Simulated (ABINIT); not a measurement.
A self-consistent single point of Ti₄Al₉Nb₃ (P4/mmm, 16 atoms in the cell) with ABINIT

Method of the run: PBEsol, norm-conserving pseudopotentials (PseudoDojo nc-sr-04 PBEsol standard) (plane waves; ABINIT).

This input was run:

```
# Ti4(NbAl3)3, PseudoDojo nc-sr-04 PBEsol standard
pp_dirpath "./"
pseudos "Ti.upf, Al.upf, Nb.upf"
acell 3*1.0 Angstrom
rprim
         5.6777100000    0.0000000000    0.0000000000
         0.0000000000    5.6777100000    0.0000000000
         0.0000000000    0.0000000000    8.1662800000
natom 16
ntypat 3
znucl 22 13 41
typat 1 1 1 1 2 2 2 2 2 2 2 2 2 3 3 3
xcart
         2.8388550000    2.8388550000    0.0000000000
         0.0000000000    0.0000000000    0.0000000000
         0.0000000000    2.8388550000    4.0831400000
         2.8388550000    0.0000000000    4.0831400000
         2.8388550000    2.8388550000    4.0831400000
         1.4160776511    1.4160776511    2.0411616860
         4.2616323489    4.2616323489    6.1251183140
         4.2616323489    1.4160776511    2.0411616860
         1.4160776511    4.2616323489    6.1251183140
         4.2616323489    4.2616323489    2.0411616860
         1.4160776511    1.4160776511    6.1251183140
         1.4160776511    4.2616323489    2.0411616860
         4.2616323489    1.4160776511    6.1251183140
         0.0000000000    0.0000000000    4.0831400000
         0.0000000000    2.8388550000    0.0000000000
         2.8388550000    0.0000000000    0.0000000000
      Angstrom
ecut 42
occopt 7
tsmear 0.272 eV
nband 71
kptopt 1
ngkpt 4 4 3
nshiftk 1
shiftk 0.5 0.5 0.5
nstep 50
toldfe 1.0e-09
prtwf 0
prtden 0
enunit 1
```

Output (repeated stretches shortened):

```
 Symmetries : space group P4/m m m (#123); Bravais tP (primitive tetrag.)

 -outvars: echo values of preprocessed input variables --------
            acell      1.8897261329E+00  1.8897261329E+00  1.8897261329E+00 Bohr
             ecut      4.20000000E+01 Hartree
           enunit           1
              ixc     -116133
         kptrlatt        4    0    0      0    4    0      0    0    3
          kptrlen      4.29172678E+01
            natom          16
            nband          71
            ngfft          64      64      96
             nkpt           6
            nstep          50
             nsym          16
           ntypat           3
           occopt           7
            rprim      5.6777100000E+00  0.0000000000E+00  0.0000000000E+00
                       0.0000000000E+00  5.6777100000E+00  0.0000000000E+00
                       0.0000000000E+00  0.0000000000E+00  8.1662800000E+00
           shiftk      5.00000000E-01  5.00000000E-01  5.00000000E-01
          spgroup         123
           toldfe      1.00000000E-09 Hartree
           tsmear      9.99581651E-03 Hartree
            typat      1  1  1  1  2  2  2  2  2  2  2  2  2  3  3  3
             xred      5.0000000000E-01  5.0000000000E-01  0.0000000000E+00
                       0.0000000000E+00  0.0000000000E+00  0.0000000000E+00
                       0.0000000000E+00  5.0000000000E-01  5.0000000000E-01
                       5.0000000000E-01  0.0000000000E+00  5.0000000000E-01
                       5.0000000000E-01  5.0000000000E-01  5.0000000000E-01
                       2.4941000000E-01  2.4941000000E-01  2.4995000000E-01
                       7.5059000000E-01  7.5059000000E-01  7.5005000000E-01
                       7.5059000000E-01  2.4941000000E-01  2.4995000000E-01
                       2.4941000000E-01  7.5059000000E-01  7.5005000000E-01
                       7.5059000000E-01  7.5059000000E-01  2.4995000000E-01
   [... lines left out ...]
                       5.0000000000E-01  0.0000000000E+00  0.0000000000E+00
            znucl       22.00000   13.00000   41.00000

== DATASET  1 ==================================================================

 Real(R)+Recip(G) space primitive vectors, cartesian coordinates (Bohr,Bohr^-1):
 R(1)= 10.7293170  0.0000000  0.0000000  G(1)=  0.0932026  0.0000000  0.0000000
 R(2)=  0.0000000 10.7293170  0.0000000  G(2)=  0.0000000  0.0932026  0.0000000
 R(3)=  0.0000000  0.0000000 15.4320327  G(3)=  0.0000000  0.0000000  0.0648003
 Unit cell volume ucvol=  1.7765085E+03 bohr^3
 Angles (23,13,12)=  9.00000000E+01  9.00000000E+01  9.00000000E+01 degrees

 getcut: wavevector=  0.0000  0.0000  0.0000  ngfft=  64  64  96
         ecut(hartree)=     42.000   => boxcut(ratio)=   2.04465

12 -116133 2 -1 1586                          pspcod,pspxc,lmax,lloc,mmax
     nproj     2     2     2

12 -116133 2 -1 1876                          pspcod,pspxc,lmax,lloc,mmax
     nproj     2     2     2

12 -116133 2 -1 1660                          pspcod,pspxc,lmax,lloc,mmax
     nproj     2     2     2

   1.27959588E+04                                ecore*ucvol(ha*bohr**3)

_setup2: Arith. and geom. avg. npw (full set) are   23094.333   23094.331
--- !BeginCycle
solver: {iscf: 7, nstep: 50, nline: 4, wfoptalg: 0, }
tolerances: {toldfe: 1.00E-09, }
...

     iter   Etot(hartree)      deltaE(h)  residm     vres2
 ETOT  1  -443.72667723049    -4.437E+02 8.125E-02 3.211E+03
 ETOT  2  -430.94261908714     1.278E+01 7.326E-02 8.111E+04
 ETOT  3  -444.30705622067    -1.336E+01 1.399E-02 1.052E+04
 ETOT  4  -444.43390385416    -1.268E-01 6.904E-03 7.921E+03
 ETOT  5  -444.77393758763    -3.400E-01 3.415E-03 2.447E+03
 ETOT  6  -445.02342729872    -2.495E-01 1.678E-03 4.765E+02
   [... 14 lines left out ...]
 ETOT 21  -445.05022938330    -3.983E-09 1.033E-04 7.232E-07
 ETOT 22  -445.05022938540    -2.105E-09 1.096E-04 1.493E-07
 ETOT 23  -445.05022938647    -1.066E-09 8.822E-05 2.925E-07
 ETOT 24  -445.05022938703    -5.605E-10 9.355E-05 1.376E-07
 ETOT 25  -445.05022938733    -3.079E-10 7.483E-05 1.719E-07
 At SCF step   25, etot is converged :
  for the second time, diff in etot=  3.079E-10 < toldfe=  1.000E-09

 Cartesian components of stress tensor (hartree/bohr^3)
  sigma(1 1)=  1.41403103E-04  sigma(3 2)=  0.00000000E+00
  sigma(2 2)=  1.41403103E-04  sigma(3 1)=  0.00000000E+00
  sigma(3 3)=  9.16809065E-05  sigma(2 1)=  0.00000000E+00

 ----iterations are completed or convergence reached----

 reduced coordinates (array xred) for   16 atoms
       0.500000000000      0.500000000000      0.000000000000
       0.000000000000      0.000000000000      0.000000000000
       0.000000000000      0.500000000000      0.500000000000
       0.500000000000      0.000000000000      0.500000000000
       0.500000000000      0.500000000000      0.500000000000
       0.249410000000      0.249410000000      0.249950000000
       0.750590000000      0.750590000000      0.750050000000
       0.750590000000      0.249410000000      0.249950000000
       0.249410000000      0.750590000000      0.750050000000
       0.750590000000      0.750590000000      0.249950000000
       0.249410000000      0.249410000000      0.750050000000
       0.249410000000      0.750590000000      0.249950000000
       0.750590000000      0.249410000000      0.750050000000
       0.000000000000      0.000000000000      0.500000000000
       0.000000000000      0.500000000000      0.000000000000
       0.500000000000      0.000000000000      0.000000000000
 cartesian forces (eV/Angstrom) at end:
    1     -0.00000000000000    -0.00000000000000     0.00000000000000
    2     -0.00000000000000    -0.00000000000000     0.00000000000000
    3     -0.00000000000000    -0.00000000000000     0.00000000000000
    4     -0.00000000000000    -0.00000000000000     0.00000000000000
    5     -0.00000000000000    -0.00000000000000     0.00000000000000
    6      0.00210330121492     0.00210330121492    -0.00146570544412
    7     -0.00210330121492    -0.00210330121492     0.00146570544412
    8     -0.00210330121492     0.00210330121492    -0.00146570544412
    9      0.00210330121492    -0.00210330121492     0.00146570544412
   [... lines left out ...]
 Fermi (or HOMO) energy (eV) =   9.86917   Average Vxc (eV)= -11.13512
   [... lines left out ...]
   4.30754    4.42424    4.52480    5.82861    5.98742    6.09754    6.29960    6.71575
   6.85102    6.89570    7.28584    7.31562    7.47237    7.56600    7.81388    7.96655
   8.14813    8.40717    8.57387    8.63485    8.90075    8.91787    9.12460    9.29930
   9.55436   10.02966   10.32107   10.47087   10.63968   11.01975   11.09629   11.17903
  11.38800   11.42479   11.48187   11.65213   11.86035   11.92554   11.96982
 prteigrs : prtvol=0 or 1, do not print more k-points.

--- !EnergyTerms
comment             : Components of total free energy in Hartree
kinetic             :  1.56442170504776E+02
hartree             :  1.13189659669348E+02
xc                  : -8.34468812303961E+01
Ewald energy        : -2.90805222095738E+02
psp_core            :  7.20286950900680E+00
local_psp           : -3.76366922382726E+02
non_local_psp       :  2.87498534160051E+01
internal            : -4.45034472609725E+02
'-kT*entropy'       : -1.57567776091673E-02
total_energy        : -4.45050229387334E+02
total_energy_eV     : -1.21104326288398E+04
band_energy         : -4.31656448862285E+01
...

-Cartesian components of stress tensor (GPa)         [Pressure= -3.6726E+00 GPa]
- sigma(1 1)=  4.16022223E+00  sigma(3 2)=  0.00000000E+00
- sigma(2 2)=  4.16022223E+00  sigma(3 1)=  0.00000000E+00
- sigma(3 3)=  2.69734494E+00  sigma(2 1)=  0.00000000E+00

 Calculation completed.
```

The run converged in 25 iterations.

The starting cell comes from a database of computed structures (which also holds hypothetical and non-ambient phases and stackings), without a prior relaxation at this level. Spin polarisation is off. With a pressure of about -4 GPa the cell is away from its equilibrium volume at this level.

Cost on one core of a shared machine: roughly 40 min.
